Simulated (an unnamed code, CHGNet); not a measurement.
**How the volume per atom of SiNi2 (P6₃/mmc, No. 194, 6 atoms in the cell; start mp-507; a measured phase of this formula has another space group) moves with the method**

No measured value is used here.

```
level (code)           value (Å³/atom)
---------------------  ---------------
CHGNet-r²SCAN                    10.63
LDA (unnamed code)                     10.33
PBE (unnamed code)                       ___
PBEsol (unnamed code)                  10.62
PBE-D3(BJ) (unnamed code)              10.63
PBE-D4 (unnamed code)                  10.67
r²SCAN (unnamed code)                  10.65
r²SCAN-D4 (unnamed code)                 ___
r²SCAN+rVV10 (unnamed code)              ___
```

Question: Fill in the missing entries.

Answer: 
- PBE (unnamed code), value (Å³/atom): 11.02
- r²SCAN-D4 (unnamed code), value (Å³/atom): 10.54
- r²SCAN+rVV10 (unnamed code), value (Å³/atom): 10.57

The crystal itself was run without spin with LDA, PBE, PBEsol, PBE-D3(BJ), PBE-D4, r²SCAN, r²SCAN-D4, r²SCAN+rVV10; a magnetic state was not tried in these runs. CHGNet-r²SCAN, LDA, PBE, PBEsol, PBE-D3(BJ), PBE-D4, r²SCAN, r²SCAN-D4, r²SCAN+rVV10: the relaxation could not lower the start's symmetry, so the cell can be a saddle point above a distorted one. The unnamed code's density-functional and Hartree–Fock values are scalar-relativistic unless marked +SOC, with PAW data made under PBE.

Machine-learned potentials (CHGNet-r²SCAN) are trained on DFT data: a solid inside that data is no test of them.

A start named mp-… is a Materials Project structure, which need not be a measured phase.
